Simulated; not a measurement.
Band offset of CsPbCl3/CsPbBr3 (001) on CsPbBr3 by the potential line-up, from a (001) superlattice of 4 unit cells of CsPbCl3 and 4 of CsPbBr3 (both in the cubic perovskite type), in-plane lattice that of CsPbBr3 strained by -1 %; the cell holds Cs8Cl12Pb8Br12 (CsPbCl3 and CsPbBr3 held in this type, which need not be the stable form; untilted, as the cell's symmetry holds it, where a distortion can lie lower). Offsets are the edge of CsPbBr3 less that of CsPbCl3.

Values marked by level come from PBE (plane waves to 420 eV, PAW); HSE06 (plane waves to 420 eV, PAW). Geometries and values that name no level are of the first. No spin–orbit coupling; with elements this heavy it can move edges by tenths of an eV. Its k-point mesh 4×4×1, Fermi–Dirac width 0.01 eV. HSE06 ran on meshes of its own (4×4×4, 4×4×3); its edges and gaps are taken over the mesh and over extra points off it, mostly where PBE has its edges.

| quantity (eV) | CsPbCl3 | CsPbBr3 |
|---|---|---|
| valence edge over the bulk's mean potential (HSE06) | -0.874 | 0.405 |
| conduction edge over the same (HSE06) | 2.163 | 2.657 |

In the superlattice the mean electrostatic potential energy in CsPbBr3 lies -0.685 eV against that in CsPbCl3 (PBE).

Q: Work out the offsets and the type of alignment.

A: Valence: 0.405 − (-0.874) + (-0.685) = +0.59 eV. Conduction: 2.657 − (2.163) + (-0.685) = -0.19 eV. The junction is type I (straddling).
